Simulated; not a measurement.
## HfO2: thickness series

The parent structure is HfO2 in the fluorite structure (space group Fm-3m, No. 225; a = 5.0589 Å). Axes: x, y, z lie along the cube axes.

Free-standing slabs (3 atom(s) a layer) normal to [111] with 15 Å of vacuum; in-plane cell held at bulk.

Calculations: r2SCAN/PAW, no SOC, earlier PAW set.

| variant | band gap | gap character | shortest interatomic distance |
|---|---|---|---|
| base | 4.30 eV | – | 219.1 pm |
| 1 layer | 4.11 eV | indirect, K–Γ (40 % along) → K | 221.6 pm |
| 2 layers | 4.98 eV | indirect, k = (0, 0.364, 0) in the run's primitive reciprocal basis → Γ | 208.9 pm |
| 3 layers | 4.69 eV | direct at M | ? |
| 4 layers | 4.58 eV | direct at M | 213.1 pm |
| 5 layers | 4.50 eV | direct at M | 213.3 pm |
| 6 layers | 4.45 eV | direct at M | 213.3 pm |

Estimate the withheld entry from the other slabs.


- 3 layers, shortest interatomic distance: 214.2 pm

Spin-orbit coupling, missing from the scalar runs, can matter with Hf. Stability against distortions was not tested. This is not the structure that HfO2 has at room temperature and ambient pressure. Labels are those of the standard path for the cell's own space group.
